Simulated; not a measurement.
A stack in vacuum: Pt-slab (1×1) on WC-type WC(0001), W-ended-slab (1×1), started at antiparallel, shifted by (1/3,2/3) (facing Pt atop W, held by symmetry; layers strained to one cell); the local minimum reached from a spacing of 2.7 Å, and another start can end elsewhere.

The numbers are results of PBE+D3(BJ) (plane waves to 420 eV, PAW), not measurements. No spin–orbit coupling; with elements this heavy it can move edges by tenths of an eV. Its k-point mesh 18×18×1, Fermi–Dirac width 0.05 eV. A dipole correction is on.

Problem. Predict its spacing and binding.

Solution. The gap between facing atomic planes is 2.53 Å and the step of the vacuum level across the stack (top less bottom) comes out as +0.70 eV. The in-plane strain of Pt-slab against the same thin slab relaxed alone is +5.9 % and the interaction energy of the frozen layers is -278.7 meV/Å². The interaction energy without the D3 term at this geometry is -183.7 meV/Å² and the work functions of the lower and upper faces is 4.88 and 5.58 eV.
